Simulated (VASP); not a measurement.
**Bulk modulus of rock-salt oxides and chalcogenides of divalent metals: PBEsol against PBE**

VASP (plane waves, PAW); cells keep the symmetry of their structure type. Static lattice, from a third-order Birch-Murnaghan fit over five volumes at each level.

Here x stands for PBE B0 and y for PBEsol B0.

| solid | PBE B0 (GPa) | PBEsol B0 (GPa) | cut-off (eV) |
|---|---|---|---|
| BaTe | 28.3 | 31.7 | 520 |
| SrTe | 32.3 | 35.6 | 520 |
| BaS | 41.3 | 45.9 | 520 |
| CaSe | 47.8 | 51.9 | 520 |
| PbS | 52.8 | 59.3 | 520 |
| MgSe | 61.1 | 65.4 | 520 |
| MgS | 74.7 | ? | 520 |
| CdO | 125.6 | 144.9 | 520 |

The 7 complete rows are fitted with a straight line, y against x. With u = x - 56, the rows have u = -27.700, -23.700, -14.700, -8.200, -3.200, 5.100, 69.600. Means: u -0.40000, y 62.10. About the means, the sum of products is 7580.6 and the sum of squares of u is 6491.6; the slope is their ratio. Least squares gives y = 62.57 + 1.16775·u. Residuals (row less fit): 1.48, 0.71, 0.50, -1.09, 0.47, -3.13, 1.05; standard error 1.74 (degrees of freedom: 5). The slope is 1.17 with a standard error of 0.022.

Predict the withheld y at x = 74.7 from the fit, and compare with the calculation.

u = 18.700, so y = 62.57 + 1.16775 × 18.700 = 84.41 GPa. The calculation gives 78.9 GPa, 5.51 GPa below the prediction (4.9 % of the range of y in the table). The row lies between fitted rows. From the scatter of the fitted rows alone, a prediction at this place has a standard error of 1.91 GPa, so the miss is 2.9 times that.

The rows are a random draw from the solids of this series computed here; series whose standard error about the line passes 12 to 30 % of the range of y, or with no trend, aren't shown in this form.
